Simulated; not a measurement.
# YN: stress against strain

YN (rock salt, Fm-3m, 13.996 Å³/atom at rest) under an equal strain ε in the (001) plane with the normal axis free, as in a coherent film. LDA in a plane-wave DFT program (PAW, default set), 420 eV, 12×12×12 Γ-centred mesh, Fermi-Dirac smearing 0.05 eV; ions are relaxed within the symmetry of each cell. Stress is positive for a compressed cell.

Here s stands for strain and y for stress xx.

```
strain (%)  stress xx (GPa)
----------  ---------------
-3.00                     ?
-1.50                  6.97
-1.00                  4.50
-0.50                  2.18
0.00                   0.00
0.50                  -2.04
1.00                  -3.95
1.50                  -5.74
```

**Question.** Fit y against s with a straight line, and predict the withheld value at s = -3.00.

**Answer.** Means: s 0, y 0.274. About the means, the sum of products is -29.625 and the sum of squares of s is 7.0000; the slope is their ratio. Least squares gives y = 0.274 - 4.2321·s. Residuals (row less fit): 0.348, -0.006, -0.210, -0.274, -0.198, 0.008, 0.334; standard error 0.280 (degrees of freedom: 5). The slope gives the biaxial elastic modulus of this plane = 423 ± 11 GPa. At the withheld row, y = 0.274 - 4.2321 × (-3.0) = 12.970 GPa. The calculation gives 15.36 GPa, 2.390 GPa above the prediction (11.3 % of the range of y in the table). The row lies outside the fitted rows, so this is an extrapolation. From the scatter of the fitted rows alone, a prediction at this place has a standard error of 0.436 GPa, so the miss is 5.5 times that.

One order more, fitted to all 13 runs of the series, follows each within 0.08, so the miss is the next term of a smooth law. This level leaves no gap over 0.05 eV at strain -3.00, -1.50, -1.00, -0.50, 0.00, 0.50, 1.00, 1.50, where the mesh may be coarse. Rows are the converged runs of the series near zero and its far end; series whose fitted rows scatter by over a few per cent of the range, as at a crossing or softening among them, aren't shown in this form. Most that stay on the fit to the last digits aren't either.
